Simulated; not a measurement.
A geometry from early in the relaxation of a constructed model of the (100) surface of silicon, top plane replaced by Bi dimers, 2x1 (bottom of the slab: dihydride, held).

```xyz
20
Lattice="7.7357 0.0000 0.0000 0.0000 3.8679 0.0000 0.0000 0.0000 27.5000" Properties=species:S:1:pos:R:3 pbc="T T T"
Si     1.9339     0.0000     9.0796
Si     5.8018     0.0000     9.0796
Si     1.9339     1.9339    10.4471
Si     5.8018     1.9339    10.4471
Si    -0.0039     1.9339    11.8130
Si     3.8703     1.9339    11.8141
Si     0.0004     0.0000    13.1777
Si     3.8651     0.0000    13.1828
Si     1.9248     0.0000    14.5409
Si     5.8042     0.0000    14.5510
Si     1.9134     1.9339    15.8927
Si     5.8272     1.9339    15.9276
Si     0.0249     1.9339    17.3305
Si     3.8473     1.9339    17.1892
Bi     0.3817     0.0000    19.2443
Bi     3.4899     0.0000    18.9016
H      3.0709     0.0000     8.1321
H      0.7970     0.0000     8.1321
H      6.9388     0.0000     8.1321
H      4.6648     0.0000     8.1321
```

Slab: 20 atoms, 11.2 Å thick at the start with caps and adatoms (thin: gaps and levels are the slab's own); k 4x7x1, smearing 0.025 eV, dipole-corrected; one frame; start symmetry kept, larger cells not searched; no spin, no spin-orbit, no U.

Q: Which of the free atoms feel forces over three tenths of the largest in PBE, and what are they? Held atoms (counted from 1): 1, 2, 3, 4, 17, 18, 19, 20.

A: 

| atom | Fx (eV/Å) | Fy | Fz |
|---|---|---|---|
| Bi16 | 0.18 | 0.00 | 0.98 |
| Bi15 | -0.09 | 0.00 | -0.98 |
| Si14 | -0.38 | 0.00 | -0.44 |
| Si13 | 0.37 | 0.00 | 0.38 |
